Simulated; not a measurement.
# Evanescent states of TePb (Fm-3m, rock salt, 8 atoms a cell, 33.9 Å³ an atom) along a face diagonal of the cubic cell

Method: r2SCAN (plane waves, PAW).

The gap is the functional's own, uncorrected, and κ follows it; spin-orbit coupling is left out. Mid-gap values are interpolated between the computed energies.

Energies count from the valence-band top; κ is the least over a 8×4 mesh across the current.

| E (eV) | κ (1/Å) | where |
|---|---|---|
| 0.04 | 0.026 | off Γ |
| 0.10 | 0.043 | off Γ |
| 0.17 | 0.054 | off Γ |
| 0.24 | 0.061 | off Γ |
| 0.32 | 0.066 | off Γ |
| 0.39 | 0.070 | off Γ |
| 0.46 | 0.073 | off Γ |
| 0.53 | 0.075 | off Γ |
| 0.59 | 0.076 | off Γ |
| 0.67 | 0.076 | off Γ |
| 0.73 | 0.076 | off Γ |
| 0.81 | 0.072 | off Γ |
| 0.88 | 0.061 | off Γ |
| 0.94 | 0.046 | off Γ |
| 1.01 | 0.017 | off Γ |

**Question.** How thick must the barrier be to attenuate the transmission by 10^8 when the electrodes' Fermi level lies at 0.73 eV, and what attenuation does that film give at 1.01 eV?

**Answer.** d = 8 ln 10 / (2 × 0.076) = 121.2 Å. At 1.01 eV it gives 8 × 0.017/0.076 = 1.8 decades.
